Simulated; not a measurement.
The (113) surface of germanium, 1 pair of surface atoms bonded, H on both atoms of one pair (paired Ge at depth 0.0 Å) alone (bottom of the slab: built like the top, H on every dangling bond, free)

Computed with PBE (plane waves to 420 eV, PAW).

Slab: 2x1 surface cell with two of the four open top sites capped by H, 34 atoms, 13.8 Å thick at the start with caps and adatoms (thin: gaps and levels are the slab's own); k 4x4x1, smearing 0.025 eV, dipole-corrected; 4 atoms held, the rest relaxed; no symmetry held; no spin, no spin-orbit, no U. In PBE it lies 0.04 eV a 1x1 cell over the lowest computed structure of the same composition (1 pair of surface atoms bonded, H on all but both atoms of one pair (paired Ge at depth 0.0 Å)).

```json
{
  "gap_of_the_slab_on_its_k_mesh": "0.28 eV",
  "highest_filled_level_below_the_top_vacuum_level": "4.75 eV",
  "energy_released_by_relaxation_from_the_built_start_per_2x1_cell_both_faces": "1.09 eV",
  "cost": "roughly 40 core-minutes"
}
```
